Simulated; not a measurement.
Take HfO$_{2}$ (space group Pca2_1, No. 29) as the base.

```yaml
crystal:
  lattice:
    - [5.29439, 0.00000, 0.00000]
    - [0.00000, 5.06979, 0.00000]
    - [0.00000, 0.00000, 5.10183]
  atoms:
    - { symbol: Hf, position: [0.03259, 0.26630, 0.24967] }
    - { symbol: Hf, position: [0.96741, 0.73370, 0.74967] }
    - { symbol: Hf, position: [0.53259, 0.73370, 0.24967] }
    - { symbol: Hf, position: [0.46741, 0.26630, 0.74967] }
    - { symbol: O, position: [0.36542, 0.06761, 0.10651] }
    - { symbol: O, position: [0.63458, 0.93239, 0.60651] }
    - { symbol: O, position: [0.86542, 0.93239, 0.10651] }
    - { symbol: O, position: [0.13458, 0.06761, 0.60651] }
    - { symbol: O, position: [0.22922, 0.53720, 0.99983] }
    - { symbol: O, position: [0.77078, 0.46280, 0.49983] }
    - { symbol: O, position: [0.72922, 0.46280, 0.99983] }
    - { symbol: O, position: [0.27078, 0.53720, 0.49983] }
```

Cartesian axes are those of the cell as printed.

Calculations: Kohn–Sham DFT with the PBE functional, run with PAW and 420 eV plane waves, without spin-orbit coupling, earlier PAW set.

Perturbation: tensor shear ε_xy = +3.02 % (engineering shear γ = 0.0604); the atoms relax in the strained cell.

Q: Predict the stress tensor and what it implies for the stiffness.

A: Stress of the strained cell less that of the base (GPa, compression positive):
```
   1.28   -6.95    0.00
  -6.95    1.35    0.00
   0.00    0.00    0.60
```

Then −Δσ/γ with γ = 2ε = 0.0604 gives secant stiffness values (nonlinear terms included at this strain): C66 ≈ 115 GPa.

As a check, the harmonic strain energy −½ V₀ Δσ:ε is 15 meV/atom; the computed energy rise is 15 meV/atom.

Whether these cells are dynamically stable was not tested. This is not the structure that HfO2 has at room temperature and ambient pressure.
